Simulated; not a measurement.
## Effect of x(Y) = 0.5, 8 atoms, C2/m on ZrN

Consider ZrN in the rock salt structure (space group Fm-3m, No. 225; a = 4.5528 Å).

The other end (x = 1) is YN in the rock salt structure (space group Fm-3m, No. 225): 14.32 Å³/atom, gap 0.07 eV.

Perturbation: a fraction x = 0.5 of the Zr sites is given to Y, ordered in a cell of 8 atoms (starting symmetry C2/m) and fully relaxed.

Level of theory: PBEsol/PAW, no spin-orbit coupling, earlier PAW set. Settings: 15×15×8 k-points, 0.05 eV Fermi–Dirac smearing, for the changed cell.

```tsv
quantity	base	changed	shift
shortest interatomic distance	4.302 bohr	4.278 bohr	-0.0233 bohr
band gap	zero	zero	–
mixing energy (to 0.01 eV only: unlike meshes or grids)	–	-0.01 eV/atom	–
deviation of the volume from the linear (Vegard-type) interpolation	–	-1.5 %	–
mean first-shell distances	–	Zr–N 2.307 Å (end compound 2.276 Å), Y–N 2.382 Å (end compound 2.428 Å)	–
```

Final structure:

```xyz
8
Lattice="5.4858 -1.6548 0.0000 5.4858 1.6548 0.0000 -1.0317 0.0000 5.6662" Properties=species:S:1:pos:R:3 pbc="T T T"
N      7.3908     0.0000     4.3623
N      2.5490     0.0000     1.3039
N      5.4858     0.0000     0.0000
N     -0.5158     0.0000     2.8331
Y      6.4838     0.0000     2.1254
Zr     0.4507     0.0000     4.9731
Y      3.4561     0.0000     3.5408
Zr     9.4892     0.0000     0.6931
```

These are small ordered cells, not random alloys; other orderings at the same x differ. No phonon test of stability was made. All final runs are without spin polarisation. An odd electron count without spin: ZrN. The zero or small gap of YN can change with the level of theory.
